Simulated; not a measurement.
Step by step: energy change on adding Cu to slab B from Cu (fcc)

Consider the energy change on adding Cu to slab B from Cu (fcc). Reaction: cell B + Cu (fcc) → cell A. Negative: the products are lower in energy.

A: a slab of TaN (rock salt, Fm-3m) cut along (111), 37 atoms, hexagonal cell of 9.37 Å (76.0 Å²), symmetry P3m1 within 0.02 Å, 4.5 Å thick under 16 Å of vacuum, in-plane vectors held at the crystal's; planes from bottom to top: Ta9 | N9 | Ta9 | N9 | Cu; added, foreign or displaced atoms, above the top plane: Cu bound to 3 N at 2.02 Å; partly filled levels (a metallic host or states in the gap) with PBE; against B it holds Cu more, on a cell with nine atoms a plane. Spin state of A with PBE: no moments.

B: a slab of TaN (rock salt, Fm-3m) cut along (111), 36 atoms, hexagonal cell of 9.37 Å (76.0 Å²), symmetry P3m1 within 0.02 Å, 3.5 Å thick under 16 Å of vacuum, in-plane vectors held at the crystal's; planes from bottom to top: (Ta9 | N9) × 2, its two faces unlike (dipole correction applied); all atoms within 0.5 Å of the crystal's sites, so no reconstruction; partly filled levels (a metallic host or states in the gap) with PBE; spin state with PBE: run without spin.

Setting: static, neutral cells (PAW) whose structures rest at the PBE level. The program runs with its default PAW set. Other levels take these structures. The lattices are those relaxed with PBE, so at other levels the solids can be strained, which adds to the spread. Larger cells are relaxed from a start prepared with the learned potential CHGNet, on a coarser mesh till forces fall under 0.03 eV/Å, which some starts already meet. A dispersion term (D3(BJ), or D4 for r2SCAN) was computed beside these levels and is taken off wherever the name lacks it. The PAW files were made for PBE and serve at the other functionals too. Space groups of crystals are read within 0.01 Å. Spin-orbit coupling is left out. The d electrons get no Hubbard U. Cell A has symmetry P3m1 within 0.02 Å and got no random move, so less symmetric positions, which may lie lower, weren't tried.

Total energies of the cells in eV, at zero smearing width. They compare only within one column; the weights balance every element.

| cell | atoms | weight | r2SCAN | PBE+D3(BJ) |
|---|---|---|---|---|
| A: TaN(111) slab with Cu | 37 | +1 | -192573.79736 | -192341.53779 |
| B: TaN(111) slab | 36 | −1 | -185943.62729 | -185716.86628 |
| Cu (fcc) | 1 | −1 | -6631.22729 | -6625.75037 |

r2SCAN: (-192573.79736) − (-185943.62729) − (-6631.22729) = 1.057 eV.

PBE+D3(BJ): (-192341.53779) − (-185716.86628) − (-6625.75037) = 1.079 eV.

What follows from the r2SCAN value: Per mole of the reaction as written, 1.057 eV × 96.485 = 102.0 kJ.
